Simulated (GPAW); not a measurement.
Troubleshooting GPAW: a failed run on GaN (F-43m, 2 atoms in the cell). The aim is a self-consistent single point with DFT PBEsol, plane waves, GPAW PAW datasets PBEsol (made by gpaw-setup).

Cell that was meant: a = 3.1869 Å, b = 3.1869 Å, c = 3.1869 Å, α = 60.00°, β = 60.00°, γ = 60.00°.

Part of the input:

```python
            nbands=-4,
            convergence={'bands': -2},
            symmetry={'symmorphic': False, 'tolerance': 0.0005},
            maxiter=3,
            txt='-')

atoms.calc = calc
```

Output (repeated stretches shortened):

```
     iter     time        total  log10-change:
                         energy   eigst   dens
iter:   1 --:--:--   -14.723356   +0.53
iter:   2 --:--:--   -14.269664   -0.57  -0.57
iter:   3 --:--:--   -13.048829   -0.31  -0.63

Did not converge!

Here are some tips:

1) Make sure the geometry and spin-state is physically sound.
2) Use less aggressive density mixing.
3) Solve the eigenvalue problem more accurately at each scf-step.
4) Use a smoother distribution function for the occupation numbers.
5) Try adding more empty states.
6) Use enough k-points.
7) Don't let your structure optimization algorithm take too large steps.
8) Solve the Poisson equation more accurately.
9) Better initial guess for the wave functions.

See details here:

    https://gpaw.readthedocs.io/documentation/convergence.html
Traceback (most recent call last):
   [... frames left out ...]
gpaw.KohnShamConvergenceError: Did not converge!  See text output for help.
```

Question: Find the mistake and give the fix.

Answer: The fault is an iteration limit that is too low. The loop is cut before its threshold is met, so whatever is printed at the end is not self-consistent. To fix it, raise the limit, or leave it to the default. The run ended unconverged after 3 iterations.

An input that runs soundly differs in these lines (not the only fix; some lines may just follow from the change or write a value another way):
```diff
-            maxiter=3,
+            maxiter=150,
```

With that input, the run converged in 13 iterations: free energy E − TS (from the program's reference atoms) -13.0271 eV; top of the valence band (on the code's own zero) 6.25 eV; gap on the k-point mesh 1.79 eV (DFT PBEsol, plane waves, GPAW PAW datasets PBEsol (made by gpaw-setup)).

On the sound input: the starting cell comes from a database of computed structures (which also holds hypothetical and non-ambient phases and stackings), without a prior relaxation at this level.
